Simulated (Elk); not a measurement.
How far to go with shifted k-point meshes: Sn (Im-3m, 1 atom in the cell)

```xyz
1
Lattice="-1.8890 1.8890 1.8890 1.8890 -1.8890 1.8890 1.8890 1.8890 -1.8890" Properties=species:S:1:pos:R:3 pbc="T T T"
Sn     0.0000     0.0000     0.0000
```

Method: Elk with LDA (PW92), all-electron FP-LAPW, Elk's shipped species files, APW+lo basis with extra local orbitals.

Base settings: xctype = 3; rgkmax = 8; stype = 3; swidth = 0.00367493 Ha; ngridk = 12 12 12; gmaxvr = 14 1/bohr; nxlo = 2; lorbcnd = true; lmaxi = 2.

In this ladder: vkloff = 0.5 0.5 0.5.

Only quantities that move along the ladder and can be compared are tabulated.

The starting cell comes from a database of computed structures (which also holds hypothetical and non-ambient phases and stackings), without a prior relaxation at this level. Its lattice was rescaled by up to half a per cent. Values depend on the basis (sphere radii, cutoffs, local orbitals), which need not be converged.

Steps (ngridk): 2 2 2; 3 3 3; 4 4 4; 5 5 5; 6 6 6; 7 7 7; 8 8 8; 9 9 9; 10 10 10; 11 11 11; 12 12 12; 13 13 13; 14 14 14; 16 16 16; 18 18 18; 19 19 19; 22 22 22; 24 24 24; 27 27 27; 29 29 29; 33 33 33; 36 36 36; 40 40 40.

Problem. What is the coarsest ngridk that holds the free energy within 1 meV/atom of the last step, with all finer ones?

Solution. 19 19 19; the step before is off by 1.7 meV/atom.

| ngridk | free energy less the last step's (meV/atom) |
|---|---|
| 2 2 2 | 1933.50 |
| 3 3 3 | 190.50 |
| 4 4 4 | -32.86 |
| 5 5 5 | -37.77 |
| 6 6 6 | -10.97 |
| 7 7 7 | 31.12 |
| 8 8 8 | 20.75 |
| 9 9 9 | -5.80 |
| 10 10 10 | -1.08 |
| 11 11 11 | -8.14 |
| 12 12 12 | 1.27 |
| 13 13 13 | 4.49 |
| 14 14 14 | -1.13 |
| 16 16 16 | -1.38 |
| 18 18 18 | 1.65 |
| 19 19 19 | -0.19 |
| 22 22 22 | -0.69 |
| 24 24 24 | -0.13 |
| 27 27 27 | -0.22 |
| 29 29 29 | -0.10 |
| 33 33 33 | -0.04 |
| 36 36 36 | -0.01 |
| 40 40 40 | 0.00 |
